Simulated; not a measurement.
Input:

End structure of one H2 on a Al slab with (110) faces (48 atoms a cell, 8 planes), at the in-plane lattice given, started with H 1.5 Å from Al, as 2 H:

```xyz
50
Lattice="8.1000 0.0000 0.0000 0.0000 8.5913 0.0000 0.0000 0.0000 31.0000" Properties=species:S:1:pos:R:3 pbc="T T T"
Al     2.0250     1.4319     8.0000
Al     6.0750     1.4319     8.0000
Al     2.0250     4.2957     8.0000
Al     6.0750     4.2957     8.0000
Al     2.0250     7.1595     8.0000
Al     6.0750     7.1595     8.0000
Al     0.0000     0.0000     9.4319
Al     4.0500     0.0000     9.4319
Al     0.0000     2.8638     9.4319
Al     4.0500     2.8638     9.4319
Al     0.0000     5.7276     9.4319
Al     4.0500     5.7276     9.4319
Al     2.0250     1.4319    10.8638
Al     6.0750     1.4319    10.8638
Al     2.0250     4.2957    10.8638
Al     6.0750     4.2957    10.8638
Al     2.0250     7.1595    10.8638
Al     6.0750     7.1595    10.8638
Al     0.0002     0.0028    12.3062
Al     4.0498    -0.0025    12.2922
Al     0.0000     2.8638    12.2862
Al     4.0500     2.8638    12.2819
Al     0.0001     5.7250    12.3063
Al     4.0499     5.7302    12.2924
Al     2.0504     1.4249    13.7775
Al     6.0496     1.4250    13.7772
Al     2.0504     4.3031    13.7773
Al     6.0496     4.3030    13.7771
Al     2.0570     7.1597    13.7972
Al     6.0430     7.1597    13.7965
Al    -0.0003     0.0085    15.1759
Al     4.0503    -0.0085    15.2334
Al     0.0000     2.8639    15.1271
Al     4.0500     2.8640    15.2010
Al    -0.0003     5.7191    15.1760
Al     4.0503     5.7363    15.2335
Al     2.0318     1.4322    16.6772
Al     6.0681     1.4323    16.6773
Al     2.0320     4.2948    16.6772
Al     6.0680     4.2947    16.6773
Al     1.9898     7.1592    16.7275
Al     6.1101     7.1592    16.7279
Al     0.0001     0.0908    18.0661
Al     4.0499    -0.0024    18.0137
Al    -0.0001     2.8636    17.8653
Al     4.0501     2.8635    18.0112
Al     0.0000     5.6364    18.0661
Al     4.0499     5.7293    18.0137
H      8.1002     5.7896    19.6608
H     -0.0005     8.5283    19.6608
```

Set-up: 50 atoms; mesh 4x4x1; 0.1 eV smearing; dipole correction on; 18 atoms held, the rest relaxed; no symmetry held; no spin, no spin-orbit, no U, no dispersion correction.

A negative energy means that adsorption releases energy.

Task: Estimate the change of the work function that PBE returns for this input.

Result: 0.48 eV

Task: Give the work function of the top face at the level PBE.

Result: 4.61 eV

Task: By how much does the top vacuum level, measured from the bottom one, shift from its value for the clean slab (PBE)?

Result: 0.51 eV
